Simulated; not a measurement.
# Pressure series in HfO2

Base system: HfO2 (space group Pca2_1, No. 29).

```cif
data_Hf4O8
_chemical_formula_sum 'Hf4 O8'
_space_group_name_H-M_alt 'P 1'
_space_group_IT_number 1
_cell_length_a 5.29405
_cell_length_b 5.06905
_cell_length_c 5.10139
_cell_angle_alpha 90.000
_cell_angle_beta 90.000
_cell_angle_gamma 90.000
loop_
_space_group_symop_operation_xyz
  'x, y, z'
loop_
_atom_site_label
_atom_site_type_symbol
_atom_site_fract_x
_atom_site_fract_y
_atom_site_fract_z
_atom_site_occupancy
Hf1 Hf 0.03260 0.26630 0.24968 1
Hf2 Hf 0.96740 0.73370 0.74968 1
Hf3 Hf 0.53260 0.73370 0.24968 1
Hf4 Hf 0.46740 0.26630 0.74968 1
O1 O 0.36539 0.06759 0.10648 1
O2 O 0.63461 0.93241 0.60648 1
O3 O 0.86539 0.93241 0.10648 1
O4 O 0.13461 0.06759 0.60648 1
O5 O 0.22919 0.53721 0.99984 1
O6 O 0.77081 0.46279 0.49984 1
O7 O 0.72919 0.46279 0.99984 1
O8 O 0.27081 0.53721 0.49984 1
```

Cell and atoms are relaxed at each pressure.

Level of theory: PBE/PAW, no spin-orbit coupling.

Computed cases, in order: pressure −2 GPa; pressure −1 GPa; 0 GPa (base); pressure 1.8 GPa; pressure 4.2 GPa; pressure 30 GPa; pressure 45 GPa; pressure 60 GPa.

### Question
Between which two neighbouring cases does the space group change?

### Answer
Between pressure 30 GPa (Pca2_1 (No. 29)) and pressure 45 GPa (Pbcm (No. 57)). The whole series: pressure −2 GPa: Pca2_1 (No. 29); pressure −1 GPa: Pca2_1 (No. 29); 0 GPa (base): Pca2_1 (No. 29); pressure 1.8 GPa: Pca2_1 (No. 29); pressure 4.2 GPa: Pca2_1 (No. 29); pressure 30 GPa: Pca2_1 (No. 29); pressure 45 GPa: Pbcm (No. 57); pressure 60 GPa: Pbcm (No. 57).

Load acts through the strain it causes; cell and atoms are relaxed under it. Whether these cells are dynamically stable was not tested. Competing high-pressure phases were not computed. Along this pressure series the structure jumps between pressure 30 GPa and pressure 45 GPa; cells beyond that are another form of it. This is not the structure that HfO2 has at room temperature and ambient pressure.
